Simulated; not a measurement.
ZnO (P6_3mc): ε∞ = 5.086, static ε₀ = 9.701, effective LO energy 68.8 meV, electron mass 0.153 mₑ (band masses from PBEsol with spin-orbit coupling, rigid bands, cell and atoms relaxed with PBEsol; dielectric constants and zone-centre modes from LDA on its own relaxed cell).

Task: Work out the Fröhlich coupling α = (1/ε∞ − 1/ε₀) √(m Ry/ħω_LO) and what it means for transport at 300 K.

Result: 1/ε∞ − 1/ε₀ = 0.0935 and √(m × 13.606 eV/ħω) = 5.50, so α = 0.515; in weak coupling the polaron mass is about m(1 + α/6). By the iterated Boltzmann equation for weak coupling, the polar-phonon-limited mobility is 1430 cm²/(V·s) at 300 K (6400 at 200 K, 640 at 400 K).

Model: isotropic Fröhlich coupling of one parabolic band to one effective longitudinal optical (LO) phonon, from the dielectric constants and phonon modes at the zone centre, chosen so that α equals the sum over the polar modes. Acoustic, nonpolar, intervalley and impurity scattering are left out, and they lower the mobility further; with several valleys or bands the averaged mass is a rough stand-in. Semilocal functionals tend to overestimate ε∞, which makes α low and the mobility high. PBEsol also gives ZnO a gap of only 0.69 eV, far below the real one, which makes the electron mass too light and pushes both further the same way, so the mobility here is well above what ZnO can reach.
